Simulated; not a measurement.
Defect migration in RbAlF4 (P4/mbm): F vacancy, charge state +1. The step: a nearby F atom hops onto the vacant site; the atom moves 2.58 Å along (0.00, -0.01, -0.40) of the unit cell; the moving atom starts with neighbours Al at 1.82 Å and ends with Al at 1.82 Å. DFT values are from the program (plane-wave PAW, 420 eV unless said) in a cell of 96 host sites, spin-restricted, static, with no finite-size correction. The charge state is imposed; whether it is stable for some Fermi level was not computed. Forms of the defect that were not tried may lie lower. For the PBE band: the check of the saddle point's order was inconclusive, and it lies on a symmetry element of the cell, where a band can be held.

```tsv
Level	Forward barrier (eV)	Cost of the band or of the saddle's single point
CHGNet universal potential (has no charge state), its own band	0.98	-
PBE, the Γ point alone, band relaxed	0.84	roughly 18 core-minutes
PBE, a 2×2×2 k-point mesh shifted by half a step, same geometries	0.83	around 2.8 core-minutes (rough)
r2SCAN at 500 eV, the Γ point alone, same geometries	0.98	very roughly 60 core-seconds
HSE06, Γ point alone, same geometries	[?]	about 5 core-minutes (a rough figure)
```

### Question
Complete the blanks.

### Answer

- HSE06, Γ point alone, same geometries, Forward barrier (eV): 0.90

The program is a first-principles code.
